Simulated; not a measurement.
We look at the formation energy of WB12 (R-3m) from the elements. Reaction: 12 B (R-3m) + W (bcc) → WB12 (R-3m). Negative: the products are lower in energy. The value is per atom of the solid.

WB12 (R-3m), 13 atoms in the cell; this is a structure built by hand that this text hasn't matched to a measured one; spin state with PBE: run without spin, k-point mesh 8×8×8 on the run's own vectors.
```
WB12
1.0
    2.66750     1.54008     4.15187
   -2.66750     1.54008     4.15187
    0.00000    -3.08017     4.15187
B W
12 1
Direct
  0.33141   0.79612   0.79612
  0.66859   0.20388   0.20388
  0.79612   0.79612   0.33141
  0.20388   0.20388   0.66859
  0.79612   0.33141   0.79612
  0.20388   0.66859   0.20388
  0.66201   0.00505   0.00505
  0.33799   0.99495   0.99495
  0.00505   0.00505   0.66201
  0.99495   0.99495   0.33799
  0.00505   0.66201   0.00505
  0.99495   0.33799   0.99495
  0.50000   0.50000   0.50000
```

B (R-3m), 12 atoms in the cell, k-point mesh 8×8×8 on the run's own vectors. Conventional cell: a = 4.899 Å, b = 4.899 Å, c = 12.546 Å, α = 90.00°, β = 90.00°, γ = 120.00°.

W (bcc, Im-3m), 1 atom in the cell; spin state with PBE: run without spin, k-point mesh 26×26×26 on the run's own vectors. Conventional cell: a = b = c = 3.184 Å, α = β = γ = 90.00°.

Plane-wave PAW calculations with the program, its default PAW set, cutoff 420 eV. The structures are at rest with PBE. Neutral cells; Fermi-Dirac smearing of at most 0.10 eV in the solids, energies taken to zero width. A dispersion term (D3(BJ), or D4 for r2SCAN) was computed beside these levels and is taken off wherever the name lacks it. Nuclei at rest; no vibrational terms. No structure search was made; lower ones may exist. Spin-orbit coupling is left out.

### Question
What value does PBE give?

### Answer
0.34 eV/atom, for 12 B (R-3m) + W (bcc) → WB12 (R-3m).
